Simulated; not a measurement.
Functionals compared on CH3 on the 1x1 (111) surface of fcc Cu, one in a 2x2 cell, started at the site 'bridge Cu-Cu (span 2.6 Å)', in the program (plane waves, PAW). The structure was relaxed with PBE; the other rows are single points on it, each with its references at the same level. Cutoff 420 eV (500 eV for r2SCAN).

Slab: 20 atoms, 6.2 Å thick at the start under the adsorbate (thin: gaps and levels are the slab's own); k 6x6x1, smearing 0.1 eV, dipole-corrected; 8 atoms held, the rest relaxed; no symmetry held; spin-polarised, no spin-orbit, no U, no dispersion correction. The starting moment vanished. At the end it is bonded to 2 Cu. In PBE it is, or lies within 0.03 eV of, the lowest of the starts that converged. These notes are the PBE run's. r2SCAN: The program's check for a lower electronic state was not made. Adsorption energies are against CH4(g) − ½ H2(g). A negative adsorption energy means that the adsorbate is more stable on the surface than in its reference.

```tsv
functional	adsorption energy (eV)	work function of the top face (eV)	change of the work function (eV)	magnetic moment of the cell (μB)	rough cost of the single point
PBE	1.22	3.99	-0.78	0.00	–
RPBE	1.43	3.89	-0.71	0.00	very roughly 10 core-minutes
r2SCAN	1.05	4.02	-0.78	0.00	around 25 core-minutes (rough)
```

The program is a code for electronic structure.
